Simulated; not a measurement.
Start of a relaxation of MoSe2 on TaS2 (TaS2 trigonal-prismatic (1H); MoSe2 trigonal-prismatic (1H); facing atoms over hollows or bridges; layers strained to one cell):

```xyz
6
Lattice="3.3128 0.0000 0.0000 -1.6564 2.8690 0.0000 0.0000 0.0000 27.5800" Properties=species:S:1:pos:R:3 pbc="T T T"
S      1.6564     0.9563     9.0000
Ta     0.0000     1.9127    10.5700
S      1.6564     0.9563    12.1400
Se     0.0000     1.9127    15.2400
Mo     0.0000     0.0000    16.9100
Se     0.0000     1.9127    18.5800
```

These are PBE (plane waves to 420 eV, PAW) values and carry that method's errors. Spin–orbit coupling is left out; the runs are not spin-polarised. Its k-point mesh 15×15×1, Fermi–Dirac width 0.05 eV. A dipole correction is on.

Without a dispersion term the force test is met over a range of spacings. Held fixed: the whole cell; free forces relaxed under 0.012 eV/Å.

**Question.** What does it relax into, and how much energy is released?

**Answer.** The energy falls by 0.029 eV, and the end has space group P3m1, which the start had and the run cannot lower; the largest move of an atom within the cell is 0.373 Å (Se6).

```xyz
6
Lattice="3.3128 0.0000 0.0000 -1.6564 2.8690 0.0000 0.0000 0.0000 27.5800" Properties=species:S:1:pos:R:3 pbc="T T T"
S      1.6564     0.9563     8.6284
Ta     0.0000     1.9127    10.1992
S      1.6564     0.9563    11.7711
Se     0.0000     1.9127    15.6082
Mo     0.0000     0.0000    17.2806
Se     0.0000     1.9127    18.9525
```
